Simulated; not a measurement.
# A computed series for AlN: element substitutions

Start from AlN in the wurtzite structure (space group P6_3mc, No. 186; a = 3.1138 Å, c = 4.9836 Å).

Each row replaces one element on all its sites; cell and atoms are relaxed.

Levels (PAW): PBEsol (420 eV, spin-orbit coupling left out); r2SCAN (500 eV, spin-orbit coupling left out).

Band gaps by level, all at the geometries relaxed with PBEsol:

| case | PBEsol | r2SCAN |
|---|---|---|
| base | 4.09 eV | 4.82 eV |
| Al → Na | zero | zero |
| Al → P | 1.57 eV | 1.96 eV |

The magnetic state is the one reached from the starting moments; lower states were not searched for. The other levels were not relaxed again; they use the same geometry. Both swap products are hypothetical crystals that started from the parent's structure and left wurtzite on relaxing, so the gaps don't compare one structure. NaN became a five-coordinate P6_3/mmc crystal, run as a ferromagnet with 4 μB per cell (two formula units), the moments on N. PN became a stack of buckled layers in which each P has three N neighbours (a = 2.70 Å, c = 10.23 Å), run without spin polarisation. Stability was not tested.
